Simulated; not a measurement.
Base system: a 20-atom supercell of KTaO3 in the cubic perovskite structure (space group Pm-3m, No. 221) at its relaxed geometry.

```xyz
20
Lattice="3.9842 -3.9842 -3.9842 -3.9842 3.9842 -3.9842 3.9842 3.9842 3.9842" Properties=species:S:1:pos:R:3 pbc="T T T"
K      0.0000     0.0000    -3.9842
K      0.0000     0.0000     0.0000
K      0.0000     3.9842     0.0000
K      3.9842     0.0000     0.0000
Ta     1.9921     1.9921    -1.9921
Ta     1.9921     1.9921     1.9921
Ta    -1.9921     1.9921    -1.9921
Ta     1.9921    -1.9921    -1.9921
O      0.0000     1.9921    -1.9921
O      3.9842    -1.9921    -1.9921
O      3.9842     1.9921    -1.9921
O      3.9842     1.9921     1.9921
O      1.9921     1.9921    -3.9842
O      1.9921     1.9921     0.0000
O     -1.9921     1.9921    -3.9842
O      1.9921    -1.9921    -3.9842
O      1.9921     0.0000    -1.9921
O     -1.9921     3.9842    -1.9921
O      1.9921     3.9842     1.9921
O      1.9921     3.9842    -1.9921
```

Calculations: PBEsol (PAW; 420 eV plane waves; spin-orbit coupling left out), earlier PAW set.

One neutral defect a cell, atoms relaxed at fixed cell.

One change was made to it. Results:

| quantity | base | after |
|---|---|---|
| total moment of the cell | – | 3.0 μB |
| largest displacement of a host atom from its site in the perfect cell | – | 0.09 Å |
| gap of the supercell | 2.15 eV | 0.88 eV |
| pressure | 0.0 GPa | -0.3 GPa |

Task: Which of these changes matches the shifts?
A) Li interstitial (started 1.73 Å from the nearest host atom)
B) Ta on a K site (antisite), symmetric start
C) O on a K site (antisite)

Result: C, O on a K site (antisite). For comparison, the gap of the supercell in the other runs: Ta on a K site (antisite), symmetric start gives zero; Li interstitial (started 1.73 Å from the nearest host atom) gives zero.

Other magnetic orders, which the real material may have, were not ruled out. The cell is small, so the values are those of an ordered compound at a high defect concentration; dilute-limit values will differ. A case with no gap was solved on a k-mesh chosen for an insulator, which is coarse for it. Defects with a symmetric start kept the site's symmetry and may sit on a saddle; the others started slightly shaken. Spin-orbit coupling, missing from the scalar runs, can matter with Ta. Seeded moments were not kept for Li interstitial (started 1.73 Å from the nearest host atom). No Hubbard U is applied, and correlation can decide whether such a compound is a metal.
